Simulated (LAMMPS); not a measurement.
Quenches at 1e+13 K/s across the composition of Ag (fcc) with a share x of Ag sites Pd; each row starts from its own melt temperature.

All values are model results, not measurements: classical MD, pair style eam, the elements' _u3.eam files (universal-3 set of Foiles, Baskes and Daw), run in LAMMPS.

```json
[
 {"x": "0.25", "density": "10.4 g/cm³ (one sample)", "state": "glass"},
 {"x": "0.5", "density": "10.9 g/cm³ (one sample)", "state": "glass"},
 {"x": "0.75", "density": "11.3 g/cm³ (one sample)", "state": "partly crystallised"}
]
```

Caution (row 0.75): the cell keeps the atom count and shape of the starting crystal, which eases freezing.
